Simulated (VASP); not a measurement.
**HfS2: energy against strain**

HfS2 (1T layered, P-3m1, 25.197 Å³/atom and stress up to 0.20 GPa in the relaxed cell, c along z) under a strain ε along c (axis z), the other axes held. PBE in VASP (plane waves, PAW), 480 eV, 10×10×6 Γ-centred mesh, Gaussian smearing 0.05 eV; ions are relaxed, or left where forces stay under 0.02 eV/Å, within the symmetry of each cell. Against the start cell, which lies near the measured one, the relaxed cell differs by 13.2 % in volume and 12.1 % in c; the values below rest on it. The relaxation stopped short of the minimum along c: the energy still falls as the cell is stretched to 1.50 %, so the slope at zero strain is leftover stress, and the curvature belongs to this cell, not to the equilibrium one.

Here s stands for strain and y for E less E0.

```
strain (%)  E less E0 (meV/atom)
----------  --------------------
-3.00                          ?
-1.50                       0.44
-1.00                       0.27
-0.50                       0.12
0.00                        0.00
0.50                       -0.11
1.00                       -0.20
1.50                       -0.27
```

Question: Fit y against s with a parabola, and predict the withheld value at s = -3.00.

Answer: Least squares gives y = -0.003 - 0.2357·s + 0.0390·s². Residuals (row less fit): 0.002, -0.002, -0.005, 0.003, 0.001, 0.000, -0.001; standard error 0.003 (degrees of freedom: 4). Twice the quadratic coefficient over the volume, 2 × 0.0390 meV × 10⁴ × 0.1602 / 25.197 Å³, is the elastic constant C33 = 5.0 ± 0.2 GPa (± standard error of the fit, which holds the terms cut off). At the withheld row, y = -0.003 - 0.2357 × (-3.0) + 0.0390 × (-3.0)² = 1.055 meV/atom. The calculation gives 1.14 meV/atom, 0.085 meV/atom above the prediction (6.0 % of the range of y in the table). The row lies outside the fitted rows, so this is an extrapolation. The scatter of the fitted rows lies at the last printed digit.

A polynomial of degree 3 through the 12 other runs of the series gives 1.12 there, so most of the miss is curvature that the fit leaves out. For HfS2: without a dispersion term in the relaxation, distances and binding between the weakly bound layers, chains or molecules are unreliable, and so is what depends on them. Rows are the converged runs of the series near zero and its far end, less any whose ions stayed unrelaxed beside relaxed ones; series whose fitted rows scatter by over a few per cent of the range, as at a crossing or softening among them, aren't shown in this form. Most that stay on the fit to the last digits aren't either.
